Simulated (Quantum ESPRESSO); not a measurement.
Output of a Quantum ESPRESSO run (abridged):

```
     file Lu.pbe-spdn-kjpaw_psl.1.0.0.UPF: wavefunction(s)  5S 5P 5D renormalized
     file Fe.pbe-n-kjpaw_psl.1.0.0.UPF: wavefunction(s)  4S 4P 3D renormalized

     Message from routine setup:
     using ibrav=0 with symmetry is DISCOURAGED, use correct ibrav instead
     G-vector sticks info
     --------------------
     sticks:   dense  smooth     PW     G-vecs:    dense   smooth      PW
     Sum        2805    1409    489                57239    20261    4257

     bravais-lattice index     =            0
     lattice parameter (alat)  =       9.8897  a.u.
     unit-cell volume          =     367.8367 (a.u.)^3
     number of atoms/cell      =            5
     number of atomic types    =            3
     number of electrons       =        33.00
     number of Kohn-Sham states=           21
     kinetic-energy cutoff     =      55.0000  Ry
     charge density cutoff     =     440.0000  Ry
     scf convergence threshold =      1.0E-10
     mixing beta               =       0.4000
     number of iterations used =            8  plain     mixing
     Exchange-correlation= PBESOL
                           (   1   4  10   8   0   0   0)

     crystal axes: (cart. coord. in units of alat)
               a(1) = (  -0.327526   0.327526   0.886258 )
               a(2) = (   0.327526  -0.327526   0.886258 )
               a(3) = (   0.327526   0.327526  -0.886258 )

     reciprocal axes: (cart. coord. in units 2 pi/alat)
               b(1) = (  0.000000  1.526598  0.564170 )
               b(2) = (  1.526598  0.000000  0.564170 )
               b(3) = (  1.526598  1.526598  0.000000 )

     ./Lu.pbe-spdn-kjpaw_psl.1.0.0.UPF
     Pseudo is Projector augmented-wave + core cor, Zval = 11.0
     Shape of augmentation charge: PSQ
     Using radial grid of 1271 points,  6 beta functions with:
     Q(r) pseudized with 0 coefficients

     ./Fe.pbe-n-kjpaw_psl.1.0.0.UPF
     Pseudo is Projector augmented-wave + core cor, Zval =  8.0
     Shape of augmentation charge: PSQ
     Using radial grid of 1191 points,  6 beta functions with:
     Q(r) pseudized with 0 coefficients

     ./B.pbe-n-kjpaw_psl.1.0.0.UPF
     Pseudo is Projector augmented-wave + core cor, Zval =  3.0
     Shape of augmentation charge: PSQ
     Using radial grid of 1059 points,  4 beta functions with:
     Q(r) pseudized with 0 coefficients

     atomic species   valence    mass     pseudopotential
     Lu               11.00   174.96680     Lu( 1.00)
     Fe                8.00    55.84500     Fe( 1.00)
     B                 3.00    10.81000     B ( 1.00)

     Starting magnetic structure
     atomic species   magnetization
     Lu              0.000
     Fe              0.500
     B               0.000

      8 Sym. Ops. (no inversion) found

   Cartesian axes

     site n.     atom                  positions (alat units)
         1        Lu     tau(   1) = (   0.0000000   0.0000000   0.0095539  )
         2        Fe     tau(   2) = (   0.0000000   0.3275257   0.4431292  )
         3        Fe     tau(   3) = (   0.3275257   0.0000000   0.4431292  )
         4        B      tau(   4) = (   0.0000000   0.0000000   1.0746769  )
         5        B      tau(   5) = (   0.0000000   0.0000000   0.6978398  )

     number of k points=    30  Fermi-Dirac smearing, width (Ry)=  0.0073
                       cart. coord. in units 2pi/alat
        k(    1) = (   0.0000000   0.0000000   0.0000000), wk =   0.0046296
        k(    2) = (   0.2544330   0.2544330   0.0000000), wk =   0.0185185
        k(    3) = (   0.5088660   0.5088660   0.0000000), wk =   0.0185185
   [... 27 lines left out ...]

     Dense  grid:    57239 G-vectors     FFT dimensions: (  72,  72,  72)

     Smooth grid:    20261 G-vectors     FFT dimensions: (  48,  48,  48)

     Initial potential from superposition of free atoms

     starting charge      32.9827, renormalised to      33.0000

     Self-consistent Calculation

     iteration #  1     ecut=    55.00 Ry     beta= 0.40
     Davidson diagonalization with overlap
     ethr =  1.00E-02,  avg # of iterations =  2.0

     total energy              =    -959.40474883 Ry
     estimated scf accuracy    <       1.52137758 Ry

     total magnetization       =     4.37 Bohr mag/cell
     absolute magnetization    =     4.85 Bohr mag/cell

     iteration #  2     ecut=    55.00 Ry     beta= 0.40
     Davidson diagonalization with overlap
     ethr =  4.61E-03,  avg # of iterations =  2.8

     total energy              =    -959.06428312 Ry
     estimated scf accuracy    <      11.46837888 Ry

     total magnetization       =     0.68 Bohr mag/cell
     absolute magnetization    =     1.30 Bohr mag/cell

     iteration #  3     ecut=    55.00 Ry     beta= 0.40
     Davidson diagonalization with overlap
     ethr =  4.61E-03,  avg # of iterations =  2.0

     total energy              =    -960.09299678 Ry
     estimated scf accuracy    <       0.05354086 Ry

     total magnetization       =     3.64 Bohr mag/cell
     absolute magnetization    =     4.14 Bohr mag/cell

   [... 13 blocks of this kind left out ...]

     iteration # 17     ecut=    55.00 Ry     beta= 0.40
     Davidson diagonalization with overlap
     ethr =  1.10E-12,  avg # of iterations =  3.1

     total energy              =    -960.13322835 Ry
     estimated scf accuracy    <          1.0E-10 Ry

     total magnetization       =     2.80 Bohr mag/cell
     absolute magnetization    =     3.35 Bohr mag/cell

     iteration # 18     ecut=    55.00 Ry     beta= 0.40
     Davidson diagonalization with overlap
     ethr =  3.12E-13,  avg # of iterations =  4.1

     Magnetic moment per site  (integrated on atomic sphere of radius R)
     atom   1 (R=0.205)  charge=  8.3906  magn= -0.0214
     atom   2 (R=0.171)  charge=  5.8625  magn=  1.4488
     atom   3 (R=0.171)  charge=  5.8625  magn=  1.4488
     atom   4 (R=0.155)  charge=  1.6822  magn= -0.0691
     atom   5 (R=0.155)  charge=  1.6669  magn= -0.0691

     End of self-consistent calculation

 ------ SPIN UP ------------

          k = 0.0000 0.0000 0.0000 (  2509 PWs)   bands (ev):

   -40.9739 -11.8476 -11.7377 -11.7377   2.7493   7.0696   7.3450   9.7892
     9.7892   9.8867  10.7957  12.0088  12.1305  12.1305  12.2739  12.8585
    13.6123  13.6123  13.6916  14.2332  16.4137

          k = 0.2544 0.2544 0.0000 (  2553 PWs)   bands (ev):

   -40.9675 -11.8317 -11.8274 -11.8158   3.5238   7.2041   7.9951   9.0888
    10.0595  10.2360  10.4588  11.0822  11.9534  12.2678  12.3390  12.4991
    12.5453  13.4656  13.8336  14.4756  14.8133

   [... 28 blocks of this kind left out ...]

 ------ SPIN DOWN ----------

          k = 0.0000 0.0000 0.0000 (  2509 PWs)   bands (ev):

   -40.9852 -11.8758 -11.7507 -11.7507   2.7438   7.5068   7.6375  10.6786
    10.6786  10.7794  11.5162  12.9048  13.0827  13.0827  13.3621  13.7528
    14.1693  14.1693  15.0288  15.3952  16.8421

          k = 0.2544 0.2544 0.0000 (  2553 PWs)   bands (ev):

   -40.9788 -11.8558 -11.8445 -11.8288   3.5158   7.5844   8.2049   9.7053
    10.7795  11.1485  11.4261  11.5435  12.8871  13.3253  13.4406  13.8385
    13.9880  14.1129  14.6593  14.9556  15.7124

   [... 28 blocks of this kind left out ...]

     the Fermi energy is    13.5128 ev

!    total energy              =    -960.13322835 Ry
     estimated scf accuracy    <          9.0E-12 Ry
     smearing contrib. (-TS)   =      -0.00677306 Ry
     internal energy E=F+TS    =    -960.12645529 Ry

     The total energy is F=E-TS. E is the sum of the following terms:
     one-electron contribution =       4.46521680 Ry
     hartree contribution      =      29.77464448 Ry
     xc contribution           =    -122.58828337 Ry
     ewald contribution        =    -167.77820896 Ry
     one-center paw contrib.   =    -703.99982423 Ry

     total magnetization       =     2.80 Bohr mag/cell
     absolute magnetization    =     3.35 Bohr mag/cell

     convergence has been achieved in  18 iterations

     Forces acting on atoms (cartesian axes, Ry/au):

     atom    1 type  1   force =     0.00000000    0.00000000   -0.02308692
     atom    2 type  2   force =     0.00000000    0.00000000    0.00864962
     atom    3 type  2   force =     0.00000000    0.00000000    0.00864962
     atom    4 type  3   force =     0.00000000    0.00000000    0.01726759
     atom    5 type  3   force =     0.00000000    0.00000000   -0.01147990

     Total force =     0.033356     Total SCF correction =     0.000002

          total   stress  (Ry/bohr**3)                   (kbar)     P=      -51.07
  -0.00023396   0.00000000  -0.00000000          -34.42        0.00       -0.00
   0.00000000  -0.00023396  -0.00000000            0.00      -34.42       -0.00
   0.00000000   0.00000000  -0.00057367            0.00        0.00      -84.39

   JOB DONE.
```

Task: Write an input that gives this output.

Result: Other spellings and defaults could give the same log, and not every line can be read from it. The input that was run (DFT, PBEsol, plane waves, PSlibrary PAW (PBE) pseudopotentials):

```fortran
&control
    calculation = 'scf',
    prefix = 'pwscf',
    outdir = './tmp/',
    pseudo_dir = './',
    tprnfor = .true.,
    tstress = .true.,
/
&system
    ibrav = 0,
    nat = 5,
    ntyp = 3,
    ecutwfc = 55,
    ecutrho = 440,
    occupations = 'smearing',
    smearing = 'fd',
    degauss = 0.0073499,
    nspin = 2,
    starting_magnetization(2) = 0.500,
    input_dft = 'pbesol',
/
&electrons
    conv_thr = 1.0d-10,
    mixing_beta = 0.4,
/
ATOMIC_SPECIES
Lu   174.9668  Lu.pbe-spdn-kjpaw_psl.1.0.0.UPF
Fe    55.8450  Fe.pbe-n-kjpaw_psl.1.0.0.UPF
B     10.8100  B.pbe-n-kjpaw_psl.1.0.0.UPF
ATOMIC_POSITIONS crystal
Lu    0.0053900000    0.0053900000    0.0000000000
Fe    0.7500000000    0.2500000000    0.5000000000
Fe    0.2500000000    0.7500000000    0.5000000000
B     0.6063000000    0.6063000000    0.0000000000
B     0.3937000000    0.3937000000    0.0000000000
K_POINTS automatic
6 6 6  0 0 0
CELL_PARAMETERS bohr
  -3.2391171893     3.2391171893     8.7647935407
   3.2391171893    -3.2391171893     8.7647935407
   3.2391171893     3.2391171893    -8.7647935407
```

The starting cell comes from a database of computed structures (which also holds hypothetical and non-ambient phases and stackings), without a prior relaxation at this level. Its lattice was rescaled by up to half a per cent. One atom was moved a little off its site on purpose. The magnetic order is the one reached from the typed start; others were not searched systematically. With a pressure of about -5 GPa the cell is away from its equilibrium volume at this level.
